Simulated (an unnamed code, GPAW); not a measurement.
# Code comparison for MgCo₂O₄ (P-3m1, 7 atoms in the cell)

Self-consistent single point.

```yaml
crystal:
  lattice:
    - [3.01590, 0.00000, 0.00000]
    - [-1.50795, 2.61185, 0.00000]
    - [0.00000, 0.00000, 9.88090]
  atoms:
    - { symbol: Mg, position: [0.00000, 0.00000, 0.50000] }
    - { symbol: Co, position: [0.00000, 0.00000, 0.23237], spin: 3.0 }
    - { symbol: Co, position: [0.00000, 0.00000, 0.76763], spin: 3.0 }
    - { symbol: O, position: [0.33333, 0.66667, 0.62461] }
    - { symbol: O, position: [0.66667, 0.33333, 0.37539] }
    - { symbol: O, position: [0.33333, 0.66667, 0.15174] }
    - { symbol: O, position: [0.66667, 0.33333, 0.84826] }
```
(The spins are starting values, not results.)

All programs got the same cell, k-point mesh and kind of occupations, and the same starting moments (in the unnamed code's words: kpoints.mp_grid.grid = 8 8 2; magnetization.spin_polarized = true; scf.occupations.method = gaussian; scf.occupations.width = 0.136 eV); potentials, basis and cutoffs are each program's usual ones.

| code | model | largest force (eV/Å) | cutoff |
|---|---|---|---|
| unnamed code | PBEsol, PAW files made with PBE | 1.060 | 420 eV |
| GPAW | PBEsol, GPAW PAW datasets PBEsol (made by gpaw-setup) | 1.132 | 900 eV |

Size of the force on each atom (eV/Å): Sizes of forces hide their directions.

```json
[
 {"code": "unnamed code", "Mg1": "0.000", "Co2": "1.060", "Co3": "1.060", "O4": "0.851", "O5": "0.851", "O6": "0.291", "O7": "0.291"},
 {"code": "GPAW", "Mg1": "0.000", "Co2": "1.132", "Co3": "1.132", "O4": "0.858", "O5": "0.858", "O6": "0.184", "O7": "0.184"}
]
```

The spread over the programs that give each value: largest force within 0.072 eV/Å.

The starting cell comes from a database of computed structures (which also holds hypothetical and non-ambient phases and stackings), without a prior relaxation at this level. The starting moments vanished in both programs: both runs ended non-magnetic, which need not be the lowest state. The unnamed code warned that a starting moment was not kept. With a pressure of about -22 GPa in the unnamed code's run, the cell is away from its equilibrium volume at this level. Forces in this geometry exceed 1 eV/Å.

**Question.** Why do the programs differ, and what cannot be compared?

**Answer.** Differences of this kind can come from the potentials, where these differ, and from what each basis and cutoff leave unconverged. The valence holds different numbers of electrons (unnamed code 68, GPAW 52). The zero of total energies and Fermi levels follows the potentials and each program's conventions, so they are not compared here.

Left out of this page: Quantum ESPRESSO, ABINIT and FLEUR (stopped by limits of time or memory); Elk (not drawn, or without a comparable value); SIESTA (failed or unconverged).

Keys are those of the unnamed code.
